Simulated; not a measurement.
## InAgTe2 under a change: biaxial strain +1.50 %, plane normal [001], relaxed out of plane

The parent structure is InAgTe₂ in the chalcopyrite structure (space group I-42d, No. 122; a = 6.4319 Å, c = 12.7658 Å). Axes: x, y, z lie along a, b, c of the conventional cell.

Modification: biaxial strain +1.50 %, plane normal [001], relaxed out of plane (Cartesian); in-plane vectors clamped, the third vector and the atoms free.

All numbers come from PBEsol (PAW, no spin-orbit coupling). Γ-centred 7×7×7 mesh, Fermi–Dirac width 0.05 eV.

| quantity | base | changed | shift |
|---|---|---|---|
| volume per atom | 33.01 Å³ | 33.29 Å³ | +0.287 Å³ |
| space group | I-42d (No. 122) | I-42d (No. 122) | – |
| shortest interatomic distance | 2.746 Å | 2.758 Å | +0.012 Å |
| energy relative to the base (free energy F) | 0 meV/atom | +1.9 meV/atom | +1.9 meV/atom |
| band gap | 0.08 eV | zero | – |
| out-of-plane strain (rough) | – | -2.09 % | – |
| mean in-plane stress (compression positive) (rough) | – | -0.6 GPa | – |

Without a gap, meshes like the base's 7×7×7 leave anisotropic stresses uncertain by several tenths of a GPa, and small strain energies with them. Spin-orbit coupling, missing from the scalar runs, can matter with Te. No phonon test of stability was made. The final runs are not spin-polarised. Gaps under 0.05 eV, about the width of the smearing, are given as zero. The zero or small gap of InAgTe2 can change with the level of theory.
